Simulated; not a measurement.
Input and output of a zone-centre phonon calculation for ZnSe (F-43m, 2 atoms in the cell).

Level of theory: LDA (PW92), default PAW files made with PBE (plane waves).

```
ZnSe
1.0
    0.00000     2.82083     2.82083
    2.82083     0.00000     2.82083
    2.82083     2.82083     0.00000
Zn Se
1 1
Direct
  0.00000   0.00000   0.00000
  0.25000   0.25000   0.25000
```

Reference input (self-consistent single point, DFT, LDA (PW92), plane waves, default PAW files made with PBE): basis.ecutwfc = 420 eV; kpoints.mp_grid.grid = 8 8 8; hamiltonian.xc = lda; hamiltonian.pseudopotentials = {kind: paw} (the program's default PAW files); scf.occupations.method = fermi_dirac; scf.occupations.width = 0.01 eV. This run's input differs from it in these lines:

Input:
```diff
@@ -12,3 +12,3 @@
 kpoints:
-  mp_grid: { grid: [8, 8, 8] }
+  mp_grid: { grid: [15, 15, 15] }
 hamiltonian:
@@ -17,7 +17,7 @@
 scf:
-  occupations: { method: fermi_dirac, width: 0.01 eV }
-output:
-  forces: true
-  eigenvalues: true
-  stress: true
+  occupations: { method: fixed }
+phonons:
+  method: dfpt
+  dielectric: true
+  rigid_motions: translations
```

The program printed (abridged):

```
SCF iter   1: F=—  HF=-8630.839145 eV  |F-HF|=—  |Δ(HF+E_count)|=         —  Δρ=5.41e-3  dr2=7.88e-3  ethr=1.77e-3  ⟨swp⟩=4.9  Hψ=42404  notcnv=0  defer=982
all-band conjugate gradients solve this SCF's bands
preconditioner: auto → none
SCF iter   2: F=—  HF=-8630.836747 eV  |F-HF|=—  |Δ(HF+E_count)|=   2.40e-3  Δρ=2.04e-3  dr2=8.93e-4  ethr=2.81e-5  ⟨swp⟩=2.0  Hψ=18442  notcnv=0  defer=1014
   [... lines left out ...]
SCF iter   6: F=—  HF=-8630.836540 eV  |F-HF|=—  |Δ(HF+E_count)|=   4.30e-7  Δρ=5.72e-6  dr2=1.00e-8  ethr=6.74e-10  ⟨swp⟩=2.0  Hψ=16384  notcnv=0
SCF iter   7: F=—  HF=-8630.836540 eV  |F-HF|=—  |Δ(HF+E_count)|=   1.44e-8  Δρ=2.27e-6  dr2=9.61e-10  ethr=3.58e-11  ⟨swp⟩=2.0  Hψ=16384  notcnv=0
SCF iter   8: F=—  HF=-8630.836540 eV  |F-HF|=—  |Δ(HF+E_count)|=  3.22e-10  Δρ=2.57e-7  dr2=2.58e-11  ethr=1.00e-12  ⟨swp⟩=7.9  Hψ=55451  notcnv=0
SCF iter   9: F=-8630.836540 eV  HF=-8630.836540 eV  |F-HF|=5.46e-12  |Δ(HF+E_count)|=  8.00e-11  Δρ=5.29e-8  dr2=7.75e-13  ethr=1.00e-12  ⟨swp⟩=6.1  Hψ=42527  notcnv=0
SCF 1 converged in 9 iterations: F = -8630.836540 eV  dr2 = 7.75e-13
DFPT response loops at Γ: preconditioner auto → none (the input reference at scf.mixing.eps_inf says where Resta's filter doesn't serve); β = 0.50 …
── the response to a field inside a basis, on 16×16×16 k-points: an SCF that follows is theirs, and a resumed run solves both again ──
Crystal: 2 atoms, lattice volume = 44.891 Å³
Bands: 15, of which v1, the nominal top of the filled ones, is band 14 counted from 1 (13 counted from 0)
k-points: 408 of 4096 (irreducible under 6 space group operations, time reversal used)
Initial density: handed on by an earlier stage of this run
Initial wavefunctions: pseudopotential atomic-orbital guess (no wavefunctions were taken with the density)
Eigensolver: Dense (408 Hₖ)
   [... lines left out ...]
WARN: field response: ε∞ stands inside a basis, on 16×16×16 points …
Free energy (F): -8630.836540 eV
Fermi energy:    6.642679 eV
   [... lines left out ...]
        240.82      1             2.6739
  optical modes at Γ + LO–TO along q̂ = [0.0000, 1.0000, 0.0000]:
      ω (cm⁻¹)  modes    IR ((D/Å)²/amu)
        203.46      2             5.3478
        240.82      1             2.6739
  optical modes at Γ + LO–TO along q̂ = [0.0000, 0.0000, 1.0000]:
      ω (cm⁻¹)  modes    IR ((D/Å)²/amu)
        203.46      2             5.3478
        240.82      1             2.6739
```

The run's two SCFs took 13 iterations in all.

Summary of the result:
- Free energy E − TS (on the zero of these files) = -8630.8365 eV
- Top of the valence band (on the code's own zero) = 6.64 eV
- Gap on the k-point mesh = 1.09 eV
- Zone-centre frequencies (cm⁻¹; negative means imaginary) = 0, 0, 0, 203, 203, 203
- ε∞, solved on 16×16×16 k-points with its susceptibility summed on 20×20×20, estimated numerical error about 0.02 (xx, yy, zz) = 7.66, 7.66, 7.66
- Born charges from the same field response, estimated numerical error about 0.02 e (mean of the diagonal, e) = Zn 2.04, Se -2.04

The starting cell has typed, rounded lattice constants, without a prior relaxation at this level. Its lattice was rescaled by up to half a per cent. The frequencies listed for the zone centre hold no LO-TO term.

Cost on one core of a shared machine: roughly 6 min.
